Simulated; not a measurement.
Cell and atoms of liquid or glassy (it is in mid-quench) silicon (Si64): The frame is taken from the quench, at a set temperature of 855 K (mean kinetic temperature of the ramp that ends there 895 K), run with the CHGNet potential and a short-range wall. The volume is set by the preparation, not predicted. It is a model cell: composition and starting density were chosen by hand, and all elements were melted together. Levels lie close to the Fermi energy in this frame, and no moments were tried. The stretch lasted under a few ps.

```
Si
1.0
   10.93291     0.00000     0.00000
    0.00000    10.93291     0.00000
    0.00000     0.00000    10.93291
Si
64
Direct
  0.11049   0.43775   0.73418
  0.21913   0.11502   0.50523
  0.66806   0.68668   0.45734
  0.96571   0.79891   0.07423
  0.76966   0.51740   0.81233
  0.10624   0.11271   0.87123
  0.58576   0.78008   0.84024
  0.69766   0.33096   0.87505
  0.42609   0.30493   0.01957
  0.50338   0.65726   0.67933
  0.16091   0.69644   0.15265
  0.84917   0.65031   0.35111
  0.95284   0.36085   0.49291
  0.11693   0.63162   0.83336
  0.89383   0.01277   0.05977
  0.66428   0.90857   0.53713
  0.46341   0.36283   0.46891
  0.29343   0.82078   0.26343
  0.09365   0.35443   0.11811
  0.78880   0.47695   0.42817
  0.73551   0.05222   0.20634
  0.43464   0.74687   0.49365
  0.08720   0.31050   0.91190
  0.25840   0.92119   0.95055
  0.18165   0.77839   0.68678
  0.87780   0.22098   0.95782
  0.23660   0.50418   0.18513
  0.34534   0.92450   0.65426
  0.15572   0.33226   0.53480
  0.23551   0.00436   0.15028
  0.55635   0.07912   0.09175
  0.67453   0.54945   0.61761
  0.93547   0.48864   0.08559
  0.05016   0.02795   0.22112
  0.61013   0.43075   0.07454
  0.01708   0.23325   0.28343
  0.78539   0.71642   0.16178
  0.98302   0.91505   0.40241
  0.37854   0.16874   0.17060
  0.79788   0.33537   0.15854
  0.83221   0.19212   0.58924
  0.21892   0.67681   0.48748
  0.29419   0.50113   0.94042
  0.89499   0.62220   0.94242
  0.46008   0.96042   0.48166
  0.90622   0.35079   0.77492
  0.48787   0.74846   0.11876
  0.48896   0.40462   0.66646
  0.57234   0.46860   0.32919
  0.76355   0.21260   0.35796
  0.79427   0.99942   0.40098
  0.46856   0.89916   0.95931
  0.05118   0.73398   0.36007
  0.31264   0.71474   0.99286
  0.49726   0.24095   0.81532
  0.32890   0.08757   0.78866
  0.58693   0.04683   0.81451
  0.41302   0.16476   0.38945
  0.94403   0.06397   0.72456
  0.07496   0.95520   0.57968
  0.65912   0.64208   0.00193
  0.75643   0.90576   0.74515
  0.46286   0.64315   0.31735
  0.24902   0.46662   0.40086
```

Level of theory: PBE, scalar-relativistic without spin-orbit coupling (plane waves to 420 eV, PAW). Sampling: one k-point at (1/4, 1/4, 1/4); Fermi-Dirac width 0.1 eV; no spin polarisation. One k-point is coarse where levels lie close to the Fermi energy, as here: forces can move by some tenths of an eV/Å on a denser mesh.

Q: What static pressure (without the ions' kinetic part) does the frame have on this sampling and cutoff?

A: -0.58 GPa

Q: Which atoms bear the largest forces, and how large is the r.m.s. force component?

A: Si44 (2.47 eV/Å along [0.51, 0.79, -0.32]), Si53 (2.43 eV/Å along [0.22, -0.89, -0.39]), Si34 (2.27 eV/Å along [-0.89, 0.23, 0.38]), Si20 (2.24 eV/Å along [-0.67, -0.72, 0.17]), Si6 (2.22 eV/Å along [0.27, -0.95, -0.18]), Si52 (2.21 eV/Å along [0.15, 0.89, 0.44]), Si49 (2.21 eV/Å along [0.84, -0.25, -0.48]), Si17 (1.98 eV/Å along [-0.82, -0.25, -0.52]). The r.m.s. component is 0.78 eV/Å.
